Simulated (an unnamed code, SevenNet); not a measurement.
**TaS₂ (P6₃/mmc, No. 194; undistorted form, which takes a superstructure on cooling): properties by level of theory**

```
level (code)     lattice parameter a (Å)  lattice parameter c (Å)
---------------  -----------------------  -----------------------
SevenNet-l3i5                          ?                        ?
LDA (unnamed code)                       3.270                   11.569
PBEsol (unnamed code)                        ?                   12.090
```

Problem. Some entries are withheld; supply them.

Solution. 
- SevenNet-l3i5, lattice parameter a (Å): 3.345
- SevenNet-l3i5, lattice parameter c (Å): 13.338
- PBEsol (unnamed code), lattice parameter a (Å): 3.294

Caveats: SevenNet-l3i5 keeps the same layer stacking but widens the gap between layers; it was trained on PBE and PBE+U data, which lack the dispersion forces that bind the layers. The unnamed code's density-functional and Hartree–Fock values are scalar-relativistic unless marked +SOC, with PAW data made under PBE.

Computed values are for the static lattice.
